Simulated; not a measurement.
# Effect of uniaxial strain ε_xx = +2.40 % on BN

Start from BN (space group P6_3/mmc, No. 194; a = 2.506 Å, c = 6.615 Å; layered, stacked along the Cartesian z axis). Axes: x lies along a and z along c of the hexagonal cell.

Perturbation: uniaxial strain ε_xx = +2.40 %, all other strain components held at zero; the atoms relax in the strained cell.

Method: PBE-D3(BJ), PAW, cutoff 420 eV, scalar-relativistic without spin-orbit coupling. Γ-centred 15×15×5 mesh, Fermi–Dirac width 0.05 eV.

The volume per atom grows by 0.216 Å³ to 9.21 Å³ and the shortest interatomic distance rises by 0.006 Å (1.447 Å → 1.453 Å). The energy goes up by 14 meV/atom and the band gap falls by 0.13 eV, from 4.24 eV to 4.11 eV. The gap character amounts to indirect, k = (0.267, 1/3, 0) in the run's primitive reciprocal basis → S and the largest internal atomic displacement is 0.024 Å. The stress (xx, yy, zz, yz, xz, xy; compression positive) is (-19.78, -4.39, 0.03, 0.00, 0.00, 0.00) GPa.

Stability against distortions was not tested. Labels are those of the standard path for the cell's own space group.
